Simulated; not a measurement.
Output of an unnamed-code run (abridged):

```
WARN dft: RAYON_NUM_THREADS=1 ignored (pool sized by the plan → 1); use --threads N
Pseudopotentials: kind: paw
Pseudopotential: K, paw, valence charge 9
Pseudopotential: Cd, paw, valence charge 20
Pseudopotential: F, paw, valence charge 7
Crystal: 5 atoms, lattice volume = 84.148 Å³
Basis set: ecut = 420.4159175005146 eV, 1647 PW (Γ), exchange–correlation on 60×60×60 points (8 copies of the dense FFT grid, shifted against one another)
Bands: 30, of which v1, the nominal top of the filled ones, is band 25 counted from 1 (24 counted from 0)
Symmetry: 48 space group operations
Space group: Pm-3m (ITA 221), of the structure as read, at distance tolerance 4.4e-5 Å
k-points: 20 of 216
PAW frozen core: K, regenerated for the run's functional, and the local potential with it
PAW frozen core: Cd, regenerated for the run's functional, and the local potential with it
PAW frozen core: F, regenerated for the run's functional, and the local potential with it
Initial density: superposition of atomic densities (chi_scale 0.1, normalization cell, long waves kept (reshape's long-wave potential 0.00 eV rms))
Initial wavefunctions: pseudopotential atomic-orbital guess
Eigensolver: davidson
Functional: x = pbesol(κ = 0.804, μ = 0.12345679012345678), c = pbesol(β = 0.046)
SCF iter   1: F=—  HF=-12114.344852 eV  |F-HF|=—  |Δ(HF+E_count)|=         —  Δρ=2.08e-1  dr2=3.06e1  ethr=3.10e-3  ⟨swp⟩=6.5  Hψ=2631  notcnv=0
all-band conjugate gradients solve this SCF's bands
preconditioner: auto → Resta (q_TF=auto, 2.502 Å⁻¹)
SCF iter   2: F=—  HF=-12105.859922 eV  |F-HF|=—  |Δ(HF+E_count)|=    8.48e0  Δρ=7.20e-2  dr2=2.53e0  ethr=3.10e-3  ⟨swp⟩=4.0  Hψ=1659  notcnv=0  defer=18
SCF iter   3: F=—  HF=-12105.263921 eV  |F-HF|=—  |Δ(HF+E_count)|=   5.96e-1  Δρ=2.21e-2  dr2=4.87e-1  ethr=3.10e-3  ⟨swp⟩=2.0  Hψ=1233  notcnv=0  defer=19
SCF iter   4: F=—  HF=-12105.119087 eV  |F-HF|=—  |Δ(HF+E_count)|=   1.45e-1  Δρ=5.99e-3  dr2=4.24e-2  ethr=9.75e-4  ⟨swp⟩=3.1  Hψ=1156  notcnv=0  defer=19
SCF iter   5: F=—  HF=-12105.115543 eV  |F-HF|=—  |Δ(HF+E_count)|=   3.54e-3  Δρ=2.08e-3  dr2=3.56e-3  ethr=8.47e-5  ⟨swp⟩=2.3  Hψ=1139  notcnv=0  defer=19
SCF iter   6: F=—  HF=-12105.117189 eV  |F-HF|=—  |Δ(HF+E_count)|=   1.65e-3  Δρ=5.33e-4  dr2=1.75e-4  ethr=7.13e-6  ⟨swp⟩=2.1  Hψ=1066  notcnv=0  defer=19
SCF iter   7: F=—  HF=-12105.117308 eV  |F-HF|=—  |Δ(HF+E_count)|=   1.19e-4  Δρ=6.28e-5  dr2=2.56e-6  ethr=3.51e-7  ⟨swp⟩=2.0  Hψ=1045  notcnv=0  defer=19
SCF iter   8: F=—  HF=-12105.116840 eV  |F-HF|=—  |Δ(HF+E_count)|=   4.68e-4  Δρ=1.71e-5  dr2=1.43e-7  ethr=5.13e-9  ⟨swp⟩=2.1  Hψ=1021  notcnv=0  defer=19
SCF iter   9: F=-12105.116840 eV  HF=-12105.116840 eV  |F-HF|=1.95e-8  |Δ(HF+E_count)|=   6.13e-7  Δρ=3.30e-6  dr2=7.50e-9  ethr=2.00e-10  ⟨swp⟩=10.4  Hψ=2598  notcnv=0
SCF 1 converged in 9 iterations: F = -12105.116840 eV  dr2 = 7.50e-9
SCF converged after 9 iterations
Free energy (F): -12105.116840 eV
Harris-Foulkes:  -12105.116840 eV  (|F-HF|=1.95e-8)
Internal energy: -12105.116840 eV  (E = F + TS)
E sigma→0 (E₀):  -12105.116840 eV
Fermi energy:    5.527972 eV
--- Per-component energies (eV) ---
  E_band       = -696.506521
  E_kinetic    = 1286.238128
  E_local      = -6500.949839  (includes V_loc(G=0)·N_el)
  E_nonlocal   = 402.957673
  E_hartree    = 2787.956698
  E_xc         = -516.077985
  E_vxc        = -652.501524  (∫ρ·V_xc dr)
  E_paw        = -5388.370768  (= ΣΔE_a)
  E_vpaw       = -808.163214  (= ΣTr[D̂ρ^β])
  E_aug_tail   = 0.002196  (compensation charges beyond the density's cutoff)
  E_ewald      = -4177.450116
  E_core_change = 0.577174  (= ΣΔE_core)
  E_smearing   = -0.000000  (= −TS)
  E_closure    = 0.000000  (closes the sum)
  Σ components = -12105.116840   (vs F -12105.116840, Δ=0.00e0)
--- Forces (eV/Å), atoms counted from 1 ---
  atom   1  K     -0.00000000     0.00000000     0.00000000
   [... zero for the other atoms too ...]
  max |Σ_I F_I| component: 9.15e-29 eV/Å
--- Stress (GPa, compression-positive) ---
        0.144023       0.000000      -0.000000
        0.000000       0.144023       0.000000
        0.000000       0.000000       0.144023
  P = ⅓ Tr σ = 0.1440 GPa (1.440 kbar)
  The stress holds the Pulay correction. Without it, at fixed plane waves, as pw.x and ABINIT print it: P = -0.1253 GPa
--- Band table (eV; the first three rows and the last of 20) ---
  k-point 0: bands = ["-94.9017", "-56.0441", "-56.0441", "-56.0441", "-23.5439", "-16.9191", "-16.6096", "-16.6096", "-7.0727", "-7.0727", "-7.0727", "-1.0957", "-1.0957", "-1.0957", "-0.6403", "-0.6403", "0.4831", "0.4831", "0.4831", "2.1217", [...]
  k-point 1: bands = ["-94.9017", "-56.0442", "-56.0441", "-56.0441", "-23.5424", "-16.8969", "-16.6128", "-16.6089", "-7.0775", "-7.0692", "-7.0692", "-1.3040", "-1.1547", "-1.1547", "-1.0948", "-0.6400", "0.5212", "0.5212", "1.0330", "2.0870", [...]
  k-point 2: bands = ["-94.9017", "-56.0444", "-56.0441", "-56.0441", "-23.5396", "-16.8514", "-16.6196", "-16.6074", "-7.0871", "-7.0622", "-7.0622", "-2.0687", "-1.2614", "-1.2614", "-1.0930", "-0.6393", "0.5832", "0.5832", "1.4534", "2.0198", [...]
  k-point 19: bands = ["-94.9017", "-56.0444", "-56.0444", "-56.0444", "-23.5300", "-16.6202", "-16.6202", "-16.6202", "-7.1437", "-7.1437", "-7.1437", "-2.5515", "-2.5515", "-1.5444", "-1.5444", "-1.5444", "-1.2649", "2.0705", "2.0705", "2.0705", [...]
```

The structure:

```xyz
5
Lattice="4.3821 0.0000 0.0000 0.0000 4.3821 0.0000 0.0000 0.0000 4.3821" Properties=species:S:1:pos:R:3 pbc="T T T"
K      0.0000     0.0000     0.0000
Cd     2.1910     2.1910     2.1910
F      0.0000     2.1910     2.1910
F      2.1910     0.0000     2.1910
F      2.1910     2.1910     0.0000
```

Problem. Reconstruct the input of this run.

Solution. Other spellings and defaults could give the same log, and not every line can be read from it. The input that was run (DFT, PBEsol, plane waves, PAW files made with PBE):

Unnamed-code input:
```yaml
crystal:
  lattice:
    - [4.38209000, 0.00000000, 0.00000000]
    - [0.00000000, 4.38209000, 0.00000000]
    - [0.00000000, 0.00000000, 4.38209000]
  atoms:
    - { symbol: K, position: [0.00000000, 0.00000000, 0.00000000] }
    - { symbol: Cd, position: [0.50000000, 0.50000000, 0.50000000] }
    - { symbol: F, position: [0.00000000, 0.50000000, 0.50000000] }
    - { symbol: F, position: [0.50000000, 0.00000000, 0.50000000] }
    - { symbol: F, position: [0.50000000, 0.50000000, 0.00000000] }
basis:
  ecutwfc: 30.9 Ry
kpoints:
  mp_grid: { grid: [6, 6, 6] }
hamiltonian:
  xc: pbesol
  pseudopotentials: { paw: { folder: ./paw }, kind: paw }
scf:
  occupations: { method: fermi_dirac, width: 0.0037 Ry }
output:
  forces: true
  eigenvalues: true
  stress: true
```

The starting cell comes from a database of computed structures (which also holds hypothetical and non-ambient phases and stackings), without a prior relaxation at this level. The unnamed code's pressure includes its estimate of the finite-basis (Pulay) stress.

The unnamed code is a quantum-chemistry and plane-wave program.
